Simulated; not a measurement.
The reference is GaSb in the zinc blende structure (space group F-43m, No. 216; a = 6.214 Å).

Computed with DFT with PBE, PAW potentials and a 420 eV plane-wave cutoff, without spin-orbit coupling, earlier PAW set.

Before the change:

```
Item           Result
-------------  ------
Gap character  absent
```

It is then changed as follows: a hydrostatic pressure of 45 GPa.

Question: What does the calculation give for the gap character after the change?

Answer: The gap character goes from absent to indirect, Γ → Γ–X (80 % along).

The missing gap before the change is an error of PBE: real GaSb is a direct-gap semiconductor. The indirect gap under pressure is only 0.14 eV, and spin-orbit coupling, left out here, raises the valence band top and could close it. Load acts through the strain it causes; cell and atoms are relaxed under it. Stability against distortions was not tested. Tetrahedral semiconductors of this kind turn to denser phases somewhere between about 1 and 50 GPa; those were not computed, and zinc blende GaSb at 45 GPa lies past the real transition, so this cell is hypothetical. The final runs are not spin-polarised.
